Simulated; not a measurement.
**Evanescent states of AgBr (Fm-3m, rock salt, 2 atoms a cell, 24.2 Å³ an atom) along the normal of (001)**

Method: r2SCAN (plane waves, PAW).

The gap is the functional's own. No spin-orbit coupling. Mid-gap values are those at the computed energy nearest the middle.

Energies count from the valence-band top; κ is the least over a 8×8 mesh across the current.

```tsv
E (eV)	κ (1/Å)	where
0.04	0.056	off Γ
0.12	0.097	off Γ
0.20	0.124	off Γ
0.28	0.145	off Γ
0.36	0.163	off Γ
0.44	0.178	off Γ
0.52	0.192	off Γ
0.60	0.189	Γ
0.68	0.178	Γ
0.76	0.167	Γ
0.84	0.155	Γ
0.92	0.142	Γ
1.00	0.126	Γ
1.08	0.108	Γ
1.16	0.086	Γ
1.24	0.055	Γ
```

### Question
How thick must the barrier be to attenuate the transmission by 10^6 when the electrodes' Fermi level lies at 0.76 eV, and what attenuation does that film give at 1.24 eV?

### Answer
d = 6 ln 10 / (2 × 0.167) = 41.4 Å. At 1.24 eV it gives 6 × 0.055/0.167 = 2.0 decades.
